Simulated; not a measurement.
Starting structure for NH3 on the 1x1 (10-10) surface of wurtzite ZnO (cut with top plane O + Zn), one in a 2x1 cell, started at the site 'over O at depth 0.9 Å'.

Host crystal: wurtzite ZnO, with a band gap (PBE, scalar-relativistic without spin-orbit coupling).

```yaml
crystal:
  lattice:
    - [6.55898, 0.00000, 0.00000]
    - [0.00000, 5.29379, 0.00000]
    - [0.00000, 0.00000, 28.50000]
  atoms:
    - { symbol: O, position: [0.25000, 0.37743, 0.33452] }
    - { symbol: O, position: [0.75000, 0.37743, 0.33452] }
    - { symbol: Zn, position: [0.25000, 0.03125, 0.34633] }
    - { symbol: Zn, position: [0.75000, 0.03125, 0.34633] }
    - { symbol: O, position: [0.00000, 0.87215, 0.36753] }
    - { symbol: O, position: [0.50000, 0.87215, 0.36753] }
    - { symbol: Zn, position: [0.00000, 0.49479, 0.36289] }
    - { symbol: Zn, position: [0.50000, 0.49479, 0.36289] }
    - { symbol: O, position: [0.00000, 0.37176, 0.43285] }
    - { symbol: O, position: [0.50000, 0.37176, 0.43285] }
    - { symbol: Zn, position: [0.00000, 0.99599, 0.43628] }
    - { symbol: Zn, position: [0.50000, 0.99599, 0.43628] }
    - { symbol: O, position: [0.25000, 0.87015, 0.46746] }
    - { symbol: O, position: [0.75000, 0.87015, 0.46746] }
    - { symbol: Zn, position: [0.25000, 0.49048, 0.46515] }
    - { symbol: Zn, position: [0.75000, 0.49048, 0.46515] }
    - { symbol: O, position: [0.25000, 0.37015, 0.53254] }
    - { symbol: O, position: [0.75000, 0.37015, 0.53254] }
    - { symbol: Zn, position: [0.25000, 0.99048, 0.53485] }
    - { symbol: Zn, position: [0.75000, 0.99048, 0.53485] }
    - { symbol: O, position: [0.00000, 0.87176, 0.56715] }
    - { symbol: O, position: [0.50000, 0.87176, 0.56715] }
    - { symbol: Zn, position: [0.00000, 0.49599, 0.56372] }
    - { symbol: Zn, position: [0.50000, 0.49599, 0.56372] }
    - { symbol: O, position: [0.00000, 0.37215, 0.63247] }
    - { symbol: O, position: [0.50000, 0.37215, 0.63247] }
    - { symbol: Zn, position: [0.00000, 0.99479, 0.63711] }
    - { symbol: Zn, position: [0.50000, 0.99479, 0.63711] }
    - { symbol: O, position: [0.25000, 0.87743, 0.66548] }
    - { symbol: O, position: [0.75000, 0.87743, 0.66548] }
    - { symbol: Zn, position: [0.25000, 0.53125, 0.65367] }
    - { symbol: Zn, position: [0.75000, 0.53125, 0.65367] }
    - { symbol: N, position: [0.50000, 0.37215, 0.70759] }
    - { symbol: H, position: [0.64331, 0.37215, 0.72092] }
    - { symbol: H, position: [0.42834, 0.52593, 0.72092] }
    - { symbol: H, position: [0.42834, 0.21837, 0.72092] }
```

The numbers are results of PBE (plane waves to 420 eV, PAW), not measurements.

Set-up: 36 atoms, 9.4 Å thick at the start under the adsorbate (thin: gaps and levels are the slab's own); mesh 3x4x1; 0.01 eV smearing; dipole correction on; 16 atoms held, the rest relaxed; no symmetry held; no spin, no spin-orbit, no U, no dispersion correction. Held atoms (counted from 1): 1, 2, 3, 4, 5, 6, 7, 8, 9, 10, 11, 12, 13, 14, 15, 16.

Which atoms move most when this structure relaxes, how far, and what energy is gained?

the energy falls by 2.46 eV. At the end it is bonded to Zn. In PBE it is, or lies within 0.03 eV of, the lowest of the starts that converged. Moves over a fifth of the largest (Å, atoms counted from 1):

```csv
atom,Δx,Δy,Δz
H36,2.11,-0.61,-0.31
H35,1.27,-1.19,0.73
N33,1.63,-0.46,0.52
H34,1.51,-0.38,0.75
```

Path of the relaxation:

```csv
step,E − E_final (eV)
1,2.457
4,0.840
7,0.512
10,0.278
13,0.159
16,0.029
19,0.001
22,0.000
```
